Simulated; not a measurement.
Method: PBE (plane waves to 420 eV, PAW).

Plane-averaged electrostatic potential energy along the normal, in eV from the Fermi level, for the (001) surface of NbP in its 1x1 cell (cut with top plane P, bottom plane Nb), outermost plane spacing 0.94 Å in the ideal cut:

(z (Å), V (eV)): (3.79, 4.01); (4.08, 4.00); (4.38, 4.00); (4.67, 3.99); (4.96, 3.97); (5.25, 3.94); (5.54, 3.87); (5.83, 3.76); (6.12, 3.56); (6.42, 3.20); (6.71, 2.54); (7.00, 1.37); (7.29, -0.90); (7.58, -5.56); (7.88, -11.59); (8.17, -16.11); (8.46, -18.36); (8.75, -17.94); (9.04, -14.22); (9.33, -9.28); (9.62, -3.97); (9.92, -1.21); (10.21, -3.33); (10.50, -8.82); (10.79, -13.99); (11.08, -16.19); (11.38, -16.24); (11.67, -14.75); (11.96, -11.83); (12.25, -7.86); (12.54, -3.10); (12.83, -1.29); (13.12, -4.32); (13.42, -10.09); (13.71, -14.79); (14.00, -16.39); (14.29, -16.19); (14.58, -14.29); (14.88, -11.14); (15.17, -6.83); (15.46, -2.32); (15.75, -1.54); (16.04, -5.41); (16.33, -11.25); (16.62, -15.36); (16.92, -16.43); (17.21, -15.94); (17.50, -13.71); (17.79, -10.41); (18.08, -5.83); (18.38, -1.75); (18.67, -1.95); (18.96, -6.48); (19.25, -12.21); (19.54, -15.68); (19.83, -16.26); (20.12, -15.48); (20.42, -13.09); (20.71, -9.71); (21.00, -4.98); (21.29, -1.33); (21.58, -2.19); (21.88, -7.07); (22.17, -12.72); (22.46, -15.96); (22.75, -16.69); (23.04, -15.65); (23.33, -12.69); (23.62, -8.56); (23.92, -2.88); (24.21, 1.66); (24.50, 3.71); (24.79, 4.64); (25.08, 5.05); (25.38, 5.22); (25.67, 5.30); (25.96, 5.33); (26.25, 5.34); (26.54, 5.35); (26.83, 5.35); (27.12, 5.35); (27.42, 5.36); (27.71, 5.36)

Set-up: 12 atoms, Nb6P6, 15.2 Å thick at the start; mesh 11x11x1; 0.1 eV smearing; dipole correction on; all atoms relaxed; symmetry of the start imposed; no spin, no spin-orbit, no U.

The surface cell has an area of 11.20 Å². What dipole along the normal does the step between the two vacuum levels imply?

the top vacuum level lies 1.34 eV above the bottom one; p = −ε₀ A ΔV (ε₀ = 0.005526 e/(V·Å)) gives -0.08 e·Å a cell.
